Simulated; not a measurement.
The parent structure is KI in the rock salt structure (space group Fm-3m, No. 225; a = 7.006 Å). Axes: x, y, z lie along the cube axes.

Structures relaxed with DFT with PBEsol, PAW potentials and a 420 eV plane-wave cutoff, no SOC.

Base:

Simulated powder pattern, Cu Kα1, λ = 1.54056 Å (kinematic, ideal powder, no thermal factors, no anomalous dispersion; the 14 strongest lines at most, above 2 %, up to 2θ = 90°):

```csv
2θ (°),I/Imax (%),hkl
21.96,47,(111)
25.41,100,(200)
36.24,77,(220)
42.77,26,(311)
44.78,27,(222)
52.18,13,(400)
57.28,11,(331)
58.91,35,(420)
65.18,26,(422)
69.69,8.6,(333)
76.92,7.9,(440)
81.16,8.7,(531)
82.56,17,(442)
88.12,12,(620)
```

After one change:

Simulated powder pattern, Cu Kα1, λ = 1.54056 Å (kinematic, ideal powder, no thermal factors, no anomalous dispersion; the 14 strongest lines at most, above 2 %, up to 2θ = 90°):

```csv
2θ (°),I/Imax (%)
22.37,73
25.23,55
26.21,100
36.69,80
37.40,38
42.77,14
44.01,26
45.65,42
58.95,19
60.43,18
60.92,17
65.61,14
67.00,26
84.00,14
```

Q: What was done to the base?
A) biaxial strain +1.00 %, plane normal [001], relaxed out of plane
B) biaxial strain −2.00 %, plane normal [001], relaxed out of plane
C) biaxial strain +3.00 %, plane normal [001], relaxed out of plane
D) biaxial strain −3.00 %, plane normal [001], relaxed out of plane

A: D, biaxial strain −3.00 %, plane normal [001], relaxed out of plane. Its volume per atom is 40.72 Å³ against 42.98 Å³, and its space group is I4/mmm (No. 139).

No phonon test of stability was made.
